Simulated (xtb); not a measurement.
xtb 6.7.1, GFN1-xTB: Ni(NMe2)(k2OAc)(dme) (CC1[O][Ni]2(<-[O]=1)([N](C)C)<-[O](C)CC[O]->2C), charge 0, multiplicity 3, 33 atoms. The geometry is a generated start, not checked to be a minimum at this level.

```
Property                   Value
-----------------  -------------
run flags                 --grad
method                  GFN1-xTB
--acc                1 (default)
--etemp (K)        300 (default)
basis functions              100
valence electrons             90
```

Charge 0 and multiplicity 3 are set for this test and not shown to be the ground state. GFN-xTB has no spin term: --uhf 2 sets the occupations alone.

One run each on 1 thread. Values of broydamp tried: 0.02, 0.05, 0.1, 0.2, 0.4 (default), 0.6, 0.8, 1.

**Question.** How does the count of SCC iterations change with broydamp, and where is it least?

**Answer.** Fewest SCC iterations, within one of each other: 0.4 (default) with 13, 0.6 with 13. The count rises to 23 at 0.02. All converge to one solution.

```
broydamp       SCC iterations            end
-------------  --------------  -------------
0.02                       23  same solution
0.05                       23  same solution
0.1                        15  same solution
0.2                        15  same solution
0.4 (default)              13  same solution
0.6                        13  same solution
0.8                        16  same solution
1                          19  same solution
```
